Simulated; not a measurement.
System: antifluorite Rb2S. Method: HSE06 (plane waves, PAW).

Numerical settings: plane-wave cutoff 460 eV, 6×6×6 k mesh, Fermi–Dirac smearing 0.01 eV, scalar-relativistic PAW data made under PBE.

Properties against volume:

```json
[
 {"V (Å³/atom)": "37.315", "P (GPa)": "0.97", "direct gap at Γ (eV)": "3.471", "smallest gap on the k mesh (eV)": "3.029"},
 {"V (Å³/atom)": "38.297", "P (GPa)": "0.45", "direct gap at Γ (eV)": "3.371", "smallest gap on the k mesh (eV)": "2.965"},
 {"V (Å³/atom)": "39.260", "P (GPa)": "0.01", "direct gap at Γ (eV)": "3.277", "smallest gap on the k mesh (eV)": "2.905"},
 {"V (Å³/atom)": "40.260", "P (GPa)": "-0.40", "direct gap at Γ (eV)": "3.185", "smallest gap on the k mesh (eV)": "2.844"},
 {"V (Å³/atom)": "41.242", "P (GPa)": "-0.74", "direct gap at Γ (eV)": "3.099", "smallest gap on the k mesh (eV)": "2.786"}
]
```

The fundamental gap (2.90 eV at the equilibrium volume, on the SCF mesh) lies elsewhere than Γ–Γ.

Note: the volume lies 5 % above that of the published cell.

Spin–orbit coupling is not included.

The program is an electronic-structure code.
